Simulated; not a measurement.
A short convergence ladder for ZnS (P3m1, 4 atoms in the cell)

```
CELL_PARAMETERS angstrom
      1.90045    -3.29168     0.00000
      1.90045     3.29168     0.00000
      0.00000     0.00000     6.22870
ATOMIC_POSITIONS crystal
  Zn 0.66667 0.33333 0.50803
  Zn 0.33333 0.66667 0.00000
  S  0.66667 0.33333 0.87500
  S  0.33333 0.66667 0.37500
```

Base method: PBEsol, default PAW files made with PBE (plane waves).

Base settings: basis.ecutwfc = 420 eV; kpoints.mp_grid.grid = 8 8 4; hamiltonian.xc = pbesol; hamiltonian.pseudopotentials = {kind: paw} (the program's default PAW files); scf.occupations.method = fermi_dirac; scf.occupations.width = 0.02 eV.

**The width of Fermi-Dirac smearing**

The mesh stays at the base's, so the ladder's end is converged at best in this setting alone.

Only quantities that move along the ladder and can be compared are tabulated.

```tsv
scf.occupations.width	free energy less the last step's (meV/atom)	pressure (GPa)	largest difference of a force vector from the last step's (eV/Å)
1 eV	-200.59	1.60	0.076
0.5 eV	-8.57	-0.78	0.013
0.2 eV	-0.02	-0.99	0.000
0.1 eV	0.00	-0.99	0.000
```

Widest scf.occupations.width that holds the pressure within 0.1 GPa of the last step, with all finer ones: 0.2 eV; the step before is off by 0.21 GPa.

Widest scf.occupations.width that holds the free energy within 2 meV/atom of the last step, with all finer ones: 0.2 eV; the step before is off by 8.6 meV/atom.

Widest scf.occupations.width that holds the forces within 0.02 eV/Å of the last step, with all finer ones: 0.5 eV; the step before is off by 0.076 eV/Å.

On the base run: the starting cell has typed, rounded lattice constants, without a prior relaxation at this level. Its lattice was rescaled by up to half a per cent. One atom was moved a little off its site on purpose. The program's pressure includes its estimate of the finite-basis (Pulay) stress.

Keys are those of the program.
